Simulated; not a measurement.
The parent structure is CuI in the zinc blende structure (space group F-43m, No. 216; a = 6.0778 Å).

(Cell as relaxed with PBE.)

Levels (PAW, earlier PAW set): PBE (420 eV, no spin-orbit coupling); PBEsol (420 eV, without spin-orbit coupling).

Each level relaxes its own structure.

| quantity | PBE | PBEsol |
|---|---|---|
| volume per atom | 28.06 Å³ | [?] |
| lattice parameter a | 6.078 Å | [?] |
| band gap | 1.10 eV | [?] |
| gap character | direct at Γ | [?] |
| electron mass | 0.15 mₑ | [?] |
| hole mass (degenerate bands, along [100]) | 0.22, 0.75, 0.75 mₑ | [?] |

Given the PBE results, estimate those of PBEsol.


- volume per atom, PBEsol: 26.19 Å³
- lattice parameter a, PBEsol: 5.939 Å
- band gap, PBEsol: 1.17 eV
- gap character, PBEsol: direct at Γ
- electron mass, PBEsol: 0.14 mₑ
- hole mass (degenerate bands, along [100]), PBEsol: 0.20, 0.64, 0.64 mₑ

PBE's volume per atom lies 1.879 Å³ above PBEsol's (7.2 %); PBE's lattice parameter a lies 0.139 Å above PBEsol's (2.3 %); PBE's band gap lies 0.07 eV below PBEsol's; the two agree on the gap character. Neither level is exact; PBEsol is the comparison here, not a measurement.

With I present, leaving out spin-orbit coupling can change the band edges. Effective masses come from finite differences of ±0.01 Å⁻¹. No phonon test of stability was made. The final runs are not spin-polarised.
